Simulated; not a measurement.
```
SnTe
1.0
   -0.05169     3.17420     3.18593
    3.17420    -0.05169     3.18593
    3.12251     3.12251     0.00000
Sn Te
1 1
Direct
  0.00000   0.00000   0.00000
  0.50000   0.50000   0.50000
```

Method: r2SCAN with spin-orbit coupling, rigid bands (plane waves, PAW). Condition of this run: uniaxial stress along [110] of 1 GPa (compression positive) (the target of the relaxation). How the cell was made: cell and atoms relaxed with r2SCAN, then loaded as said.

Task: Is this a good metal at this level?

Result: No. No gap is resolved, and few carriers conduct, as in a semimetal or a zero-gap semiconductor. N(E_F) = 0.0137 states/eV a cell at 300 K and the Drude plasma energy along x and y is 0.35 eV, far under that of a simple or noble metal.
